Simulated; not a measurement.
The parent structure is InAgTe2 in the chalcopyrite structure (space group I-42d, No. 122; a = 6.569 Å, c = 13.003 Å). Axes: x, y, z lie along a, b, c of the conventional cell.

Computed with DFT with PBE, PAW potentials and a 420 eV plane-wave cutoff, spin-orbit coupling left out.

Strains are applied to the cell and any free atomic positions relax; under biaxial strain the out-of-plane vector relaxes too.

One change was made to it. Results:

The pressure (mean of the normal stresses, compression positive) goes from zero to -0.2 GPa; the energy grows by 0.6 meV/atom; the volume per atom increases by 0.19 Å³ (35.07 Å³ → 35.26 Å³).

Which change produced these results?
(A) uniaxial strain ε_xx = +1.55 %
(B) biaxial strain −3.82 %, plane normal [001], relaxed out of plane
(C) uniaxial strain ε_xx = −5.02 %
(D) uniaxial strain ε_yy = +0.78 %
(E) biaxial strain +0.84 %, plane normal [001], relaxed out of plane

E, biaxial strain +0.84 %, plane normal [001], relaxed out of plane. For comparison, the volume per atom in the other runs: uniaxial strain ε_yy = +0.78 % gives 35.34 Å³; biaxial strain −3.82 %, plane normal [001], relaxed out of plane gives 34.05 Å³; uniaxial strain ε_xx = +1.55 % gives 35.61 Å³; uniaxial strain ε_xx = −5.02 % gives 33.31 Å³.

A case with no gap was solved on a k-mesh chosen for an insulator, which is coarse for it. No phonon test of stability was made. The final runs are not spin-polarised. Gaps under 0.05 eV, about the width of the smearing, are given as zero.
